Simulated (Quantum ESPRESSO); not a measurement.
Worked example: self-consistent single point of Tl (P6_3/mmc, 4 atoms in the cell) in Quantum ESPRESSO.

Level of theory: PBE, PseudoDojo standard norm-conserving (PBE) pseudopotentials (plane waves; Quantum ESPRESSO).

```
CELL_PARAMETERS angstrom
      3.50864     0.00000     0.00000
     -1.75432     3.03857     0.00000
      0.00000     0.00000    11.26560
ATOMIC_POSITIONS crystal
  Tl 0.00000 0.00000 0.00000
  Tl 0.00000 0.00000 0.50000
  Tl 0.33333 0.66667 0.25000
  Tl 0.66667 0.33333 0.75000
```

Reference input (self-consistent single point, DFT, PBE, plane waves, PseudoDojo standard norm-conserving (PBE) pseudopotentials): ecutwfc = 65 Ry; occupations = smearing; smearing = marzari-vanderbilt; degauss = 0.0036749 Ry; potentials = {Tl: Tl.upf}; K_POINTS = automatic 9 9 3 0 0 0; conv_thr = 1e-10 Ry. This run's input differs from it in these lines:

```diff
@@ -17,3 +17,3 @@
  smearing = 'marzari-vanderbilt',
- degauss = 0.0036749,
+ degauss = 0.02205,
 /
@@ -30,3 +30,3 @@
 K_POINTS automatic
-9 9 3  0 0 0
+7 7 2  0 0 0
```

Output, abridged:

```
     Self-consistent Calculation

     iteration #  1     ecut=    65.00 Ry     beta= 0.70

     Threshold (ethr) on eigenvalues was too large:
     Diagonalizing with lowered threshold

     total energy              =    -484.54312475 Ry
     estimated scf accuracy    <       0.02087745 Ry

     iteration #  2     ecut=    65.00 Ry     beta= 0.70

     total energy              =    -484.54891992 Ry
     estimated scf accuracy    <       0.00230132 Ry

     iteration #  3     ecut=    65.00 Ry     beta= 0.70

     total energy              =    -484.54935158 Ry
     estimated scf accuracy    <       0.00004894 Ry

   [... 4 blocks of this kind left out ...]

     iteration #  8     ecut=    65.00 Ry     beta= 0.70

     total energy              =    -484.54936675 Ry
     estimated scf accuracy    <          3.0E-10 Ry

     iteration #  9     ecut=    65.00 Ry     beta= 0.70
     End of self-consistent calculation

     the Fermi energy is    10.0404 ev

!    total energy              =    -484.54936675 Ry
     estimated scf accuracy    <          5.6E-11 Ry
     smearing contrib. (-TS)   =       0.00156063 Ry
     internal energy E=F+TS    =    -484.55092738 Ry

     convergence has been achieved in   9 iterations

     Forces acting on atoms (cartesian axes, Ry/au):

     atom    1 type  1   force =     0.00000000    0.00000000    0.00000000
   [... zero for the other atoms too ...]

     Total force =     0.000000     Total SCF correction =     0.000000

          total   stress  (Ry/bohr**3)                   (kbar)     P=       10.41
   0.00009251   0.00000000   0.00000000           13.61        0.00        0.00
   0.00000000   0.00009251   0.00000000            0.00       13.61        0.00
   0.00000000   0.00000000   0.00002736            0.00        0.00        4.02

   JOB DONE.
```

The run converged in 9 iterations. Against the reference run the free energy goes up by 12.6 meV/atom and the pressure stays near 1.04 GPa while the zz stress (positive for compression) goes from 1.12 to 0.40 GPa.

The starting cell comes from a database of computed structures (which also holds hypothetical and non-ambient phases and stackings), without a prior relaxation at this level.
